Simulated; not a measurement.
Element substitutions in ZnSnO3

Start from ZnSnO₃ (space group R-3, No. 148; a = 5.308 Å, c = 14.025 Å (hexagonal axes); relaxed here from a cell in a computed database, its experimental status unchecked).

Each row replaces one element on all its sites; cell and atoms are relaxed.

The values are results of PBEsol/PAW, scalar-relativistic without spin-orbit coupling, not measurements.

```tsv
case	c/a ratio	volume per atom
base	2.642	11.41 Å³
Sn → W	3.189	10.64 Å³
Sn → Cd	2.670	11.71 Å³
Sn → Ru	2.931	10.36 Å³
```

Other magnetic orders, which the real material may have, were not ruled out. Stability against distortions was not tested. As relaxed here, ZnWO3, ZnCdO3 and ZnRuO3 are hypothetical phases, not in the database extracts checked. No Hubbard U is applied, and correlation can decide whether such a compound is a metal. ZnCdO3 was run spin-polarised and is ferromagnetic here, with about 4 µB per primitive cell of two formula units; the other runs are not spin-polarised. ZnWO3 changed shape or symmetry markedly on relaxing and may have left the parent's structure type.
